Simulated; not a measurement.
Start from a 15-atom supercell of MoSi2 (space group I4/mmm, No. 139; a = 3.217 Å, c = 7.873 Å) at its relaxed geometry.

The values are results of Kohn–Sham DFT with the PBE functional, run with PAW and 420 eV plane waves, no spin-orbit coupling, not measurements.

Before the change:

- Distance from the defect site to its single nearest host atom, a Si atom (other neighbours lie only slightly further out): 2.60 Å

It is then changed as follows: one Si atom is replaced by Mo, atoms relaxed at fixed cell.

Question: Predict the new energy gained by relaxation.

Answer: The energy gained by relaxation amounts to 0.05 eV.

Question: Predict the new largest displacement of a host atom from its site in the perfect cell.

Answer: The largest displacement of a host atom from its site in the perfect cell amounts to 0.03 Å.

Question: Predict the new distance from the defect site to this nearest Si atom.

Answer: The distance from the defect site to this nearest Si atom rises by 0.02 Å to 2.62 Å.

Small neutral supercell, no image correction; dilute-limit values will differ. Relaxations can't break the symmetry they start with, and stability was not tested.
